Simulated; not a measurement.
# A self-consistent single point of a (101) slab of TiS2 (cut from a parent of space group no. 164; 9 atoms in the cell) with the unnamed code

Method: revPBE, PAW files made with PBE (plane waves; the unnamed code).

Input:

Unnamed-code input:
```yaml
# TiS2
crystal:
  lattice:
    - [3.410000, 0.000000, 0.000000]
    - [1.705000, 6.419585, 0.000000]
    - [0.000000, 0.000000, 17.429300]
  atoms:
    - { symbol: Ti, position: [0.971104, 0.927175, 0.350235] }
    - { symbol: Ti, position: [0.549865, 0.721609, 0.502027] }
    - { symbol: Ti, position: [0.183942, 0.504881, 0.646424] }
    - { symbol: S, position: [0.770763, 0.259165, 0.286323] }
    - { symbol: S, position: [0.120743, 0.591216, 0.412914] }
    - { symbol: S, position: [0.399120, 0.046157, 0.440722] }
    - { symbol: S, position: [0.730718, 0.372118, 0.566696] }
    - { symbol: S, position: [0.992270, 0.839460, 0.584645] }
    - { symbol: S, position: [0.316773, 0.167622, 0.710011] }
basis:
  ecutwfc: 420.0 eV
kpoints:
  mp_grid: { grid: [10, 5, 1] }
hamiltonian:
  xc: revpbe
  pseudopotentials: { paw: { folder: ./paw }, kind: paw }
scf:
  occupations: { method: cold, width: 0.136 eV }
output:
  forces: true
  eigenvalues: true
  stress: true
```

Output (repeated stretches shortened):

```
WARN dft: RAYON_NUM_THREADS=1 ignored (pool sized by the plan → 1); use --threads N
Pseudopotentials: kind: paw
Pseudopotential: Ti, paw, valence charge 12
Pseudopotential: S, paw, valence charge 6
Crystal: 9 atoms, lattice volume = 381.541 Å³
Basis set: ecut = 420 eV, 7475 PW (Γ), exchange–correlation on 48×90×240 points (8 copies of the dense FFT grid, shifted against one another)
Bands: 45, of which v1, the nominal top of the filled ones, is band 36 counted from 1 (35 counted from 0)
Symmetry: 1 space group operations
Space group: P1 (ITA 1), of the structure as read, at distance tolerance 7.3e-5 Å
k-points: 26 of 50 (time reversal used)
PAW frozen core: Ti, regenerated for the run's functional, and the local potential with it
PAW frozen core: S, regenerated for the run's functional, and the local potential with it
Initial density: superposition of atomic densities (neutral atoms: chi_scale 0, normalization atom)
Initial wavefunctions: pseudopotential atomic-orbital guess
Eigensolver: davidson
Functional: x = revpbe(κ = 1.245, μ = 0.2195149727645171), c = pbe(β = 0.06672455060314922)
SCF iter   1: F=—  HF=-12945.553750 eV  |F-HF|=—  |Δ(HF+E_count)|=         —  Δρ=5.58e-2  dr2=2.39e1  ethr=3.10e-3  ⟨swp⟩=6.5  Hψ=5286  notcnv=0
all-band conjugate gradients solve this SCF's bands
preconditioner: auto → LDOS
SCF iter   2: F=—  HF=-12992.173465 eV  |F-HF|=—  |Δ(HF+E_count)|=    4.66e1  S|Δr|=    0.00e0  Δρ=3.17e-1  dr2=7.77e2  ethr=3.10e-3  ⟨swp⟩=5.9  Hψ=3967  notcnv=0  defer=66  recentre
SCF iter   3: F=—  HF=-12943.566049 eV  |F-HF|=—  |Δ(HF+E_count)|=    4.86e1  S|Δr|=    0.00e0  Δρ=4.44e-2  dr2=1.58e1  ethr=3.10e-3  ⟨swp⟩=7.5  Hψ=4276  notcnv=0  defer=54
SCF iter   4: F=—  HF=-12941.820069 eV  |F-HF|=—  |Δ(HF+E_count)|=    1.75e0  S|Δr|=    0.00e0  Δρ=1.93e-2  dr2=2.55e0  ethr=3.10e-3  ⟨swp⟩=5.1  Hψ=2158  notcnv=0  defer=63
SCF iter   5: F=—  HF=-12941.598948 eV  |F-HF|=—  |Δ(HF+E_count)|=   2.21e-1  S|Δr|=    0.00e0  Δρ=1.03e-2  dr2=7.59e-1  ethr=3.10e-3  ⟨swp⟩=3.6  Hψ=1456  notcnv=0  defer=59
SCF iter   6: F=—  HF=-12941.582888 eV  |F-HF|=—  |Δ(HF+E_count)|=   1.61e-2  S|Δr|=    0.00e0  Δρ=5.23e-3  dr2=1.97e-1  ethr=1.05e-3  ⟨swp⟩=6.3  Hψ=2657  notcnv=0  defer=54
SCF iter   7: F=—  HF=-12941.570363 eV  |F-HF|=—  |Δ(HF+E_count)|=   1.25e-2  S|Δr|=    0.00e0  Δρ=2.85e-3  dr2=5.08e-2  ethr=2.74e-4  ⟨swp⟩=2.8  Hψ=1366  notcnv=0  defer=38
SCF iter   8: F=—  HF=-12941.565597 eV  |F-HF|=—  |Δ(HF+E_count)|=   4.77e-3  S|Δr|=    0.00e0  Δρ=8.30e-4  dr2=4.91e-3  ethr=7.06e-5  ⟨swp⟩=2.2  Hψ=1512  notcnv=0  defer=37
SCF iter   9: F=—  HF=-12941.565602 eV  |F-HF|=—  |Δ(HF+E_count)|=   4.36e-6  S|Δr|=    0.00e0  Δρ=5.48e-4  dr2=2.01e-3  ethr=6.82e-6  ⟨swp⟩=1.9  Hψ=1537  notcnv=0  defer=37
SCF iter  10: F=—  HF=-12941.565421 eV  |F-HF|=—  |Δ(HF+E_count)|=   1.81e-4  S|Δr|=    0.00e0  Δρ=8.41e-5  dr2=7.28e-5  ethr=2.79e-6  ⟨swp⟩=2.0  Hψ=1590  notcnv=0  defer=37
SCF iter  11: F=—  HF=-12941.565434 eV  |F-HF|=—  |Δ(HF+E_count)|=   1.35e-5  S|Δr|=    0.00e0  Δρ=4.53e-5  dr2=1.68e-5  ethr=1.01e-7  ⟨swp⟩=2.1  Hψ=1963  notcnv=0  defer=37
SCF iter  12: F=—  HF=-12941.565435 eV  |F-HF|=—  |Δ(HF+E_count)|=   9.62e-7  S|Δr|=    0.00e0  Δρ=1.18e-5  dr2=1.07e-6  ethr=2.33e-8  ⟨swp⟩=2.2  Hψ=1518  notcnv=0  defer=37
SCF iter  13: F=—  HF=-12941.565436 eV  |F-HF|=—  |Δ(HF+E_count)|=   5.47e-7  S|Δr|=    0.00e0  Δρ=4.43e-6  dr2=1.53e-7  ethr=1.48e-9  ⟨swp⟩=2.1  Hψ=1696  notcnv=0  defer=37
SCF iter  14: F=-12941.565436 eV  HF=-12941.565436 eV  |F-HF|=5.36e-8  |Δ(HF+E_count)|=   7.34e-8  S|Δr|=    0.00e0  Δρ=2.82e-6  dr2=7.20e-8  ethr=1.39e-10  ⟨swp⟩=15.6  Hψ=6112  notcnv=0
SCF 1 converged in 14 iterations: F = -12941.565436 eV  dr2 = 7.20e-8
SCF converged after 14 iterations
Stability not checked (fill_not_monotonic)
Free energy (F): -12941.565436 eV
Harris-Foulkes:  -12941.565436 eV  (|F-HF|=5.36e-8)
Internal energy: -12941.535318 eV  (E = F + TS)
E sigma→0 (E₀):  -12941.555396 eV
Entropy (-TS):   -0.030118 eV (-3.346 meV/atom)
Fermi energy:    0.829765 eV
--- Per-component energies (eV) ---
  E_band       = -1139.154330
  E_kinetic    = 1461.096318
  E_local      = -23484.409229  (includes V_loc(G=0)·N_el)
  E_nonlocal   = 382.525684
  E_hartree    = 10998.397670
  E_xc         = -877.131665
  E_vxc        = -923.620021  (∫ρ·V_xc dr)
  E_paw        = -6797.488972  (= ΣΔE_a)
  E_vpaw       = -571.556452  (= ΣTr[D̂ρ^β])
  E_aug_tail   = -0.000227  (compensation charges beyond the density's cutoff)
  E_ewald      = 5375.753575
  E_core_change = -0.278471  (= ΣΔE_core)
  E_smearing   = -0.030118  (= −TS)
  E_closure    = -0.000000  (closes the sum)
  Σ components = -12941.565436   (vs F -12941.565436, Δ=0.00e0)
--- Forces (eV/Å), atoms counted from 1 ---
  atom   1  Ti    -0.12352739     2.55037468     1.01664825
  atom   2  Ti     0.12871128    -0.89944550    -0.56229332
  atom   3  Ti    -0.32971019    -2.79557778    -0.19896351
  atom   4  S      0.04312887    -2.30898659     0.41384710
  atom   5  S     -0.03278790    -0.02531403    -0.60603387
  atom   6  S     -0.00096015     0.20599718    -1.27687287
  atom   7  S      0.20541606     0.61902652     0.14837100
  atom   8  S      0.04574106     0.44044684     1.23332541
  atom   9  S      0.06398634     2.21346661    -0.16809637
  max |Σ_I F_I| component: 6.82e-5 eV/Å
--- Stress (GPa, compression-positive) ---
        0.782538      -0.074780      -0.035199
       -0.074780      -2.914773       1.711094
       -0.035199       1.711094      -0.463925
  P = ⅓ Tr σ = -0.8654 GPa (-8.654 kbar)
  The stress holds the Pulay correction. Without it, at fixed plane waves, as pw.x and ABINIT print it: P = -0.8784 GPa
--- Band table (eV; the first three rows and the last of 26) ---
  k-point 0: bands = ["-57.0173", "-57.0068", "-56.9050", "-33.3732", "-33.3439", "-33.2544", "-33.2394", "-33.1774", "-33.0928", "-33.0629", "-33.0237", "-33.0105", "-12.9527", "-12.0220", "-11.7719", "-11.5258", "-10.3892", "-10.3258", "-4.3938", [...]
  k-point 1: bands = ["-57.0173", "-57.0068", "-56.9050", "-33.3732", "-33.3439", "-33.2544", "-33.2394", "-33.1774", "-33.0928", "-33.0629", "-33.0237", "-33.0105", "-12.8857", "-12.0468", "-11.8312", "-11.5334", "-10.3876", "-10.3412", "-4.2288", [...]
  k-point 2: bands = ["-57.0173", "-57.0068", "-56.9050", "-33.3732", "-33.3439", "-33.2544", "-33.2394", "-33.1774", "-33.0928", "-33.0629", "-33.0237", "-33.0105", "-12.7304", "-12.2170", "-11.8039", "-11.5850", "-10.3858", "-10.3651", "-4.1649", [...]
  k-point 25: bands = ["-57.0117", "-57.0009", "-56.8991", "-33.3619", "-33.3390", "-33.3276", "-33.3223", "-33.1919", "-33.1495", "-33.0512", "-33.0165", "-33.0116", "-11.7670", "-11.6572", "-11.5201", "-11.2951", "-9.9064", "-9.8813", "-4.3851", [...]
```

The run converged in 14 iterations.

The starting cell has typed, rounded lattice constants, without a prior relaxation at this level. The slab is cut from that crystal, and its faces are unrelaxed. Its atoms were displaced at random. Spin polarisation is off, so a magnetic state, if there is one, cannot be reached. Forces in this geometry exceed 1 eV/Å.

Cost on one core of a shared machine: roughly 30 s.
